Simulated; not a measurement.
**GaP: response to strain**

Start from GaP in the zinc blende structure (space group F-43m, No. 216; a = 5.506 Å). Axes: x, y, z lie along the cube axes.

Strains are applied to the cell and any free atomic positions relax; under biaxial strain the out-of-plane vector relaxes too.

Level of theory: PBE (plane waves to 420 eV, PAW, scalar-relativistic without spin-orbit coupling).

Candidates:
(a) biaxial strain +1.25 %, plane normal [111], relaxed out of plane
(b) biaxial strain −1.67 %, plane normal [111], relaxed out of plane
(c) biaxial strain +1.67 %, plane normal [111], relaxed out of plane

Q: Order them by out-of-plane strain, highest first.

A: (b) biaxial strain −1.67 %, plane normal [111], relaxed out of plane (+0.72 %), (a) biaxial strain +1.25 %, plane normal [111], relaxed out of plane (-0.50 %), (c) biaxial strain +1.67 %, plane normal [111], relaxed out of plane (-0.67 %)

Whether these cells are dynamically stable was not tested.

The program is a first-principles code.
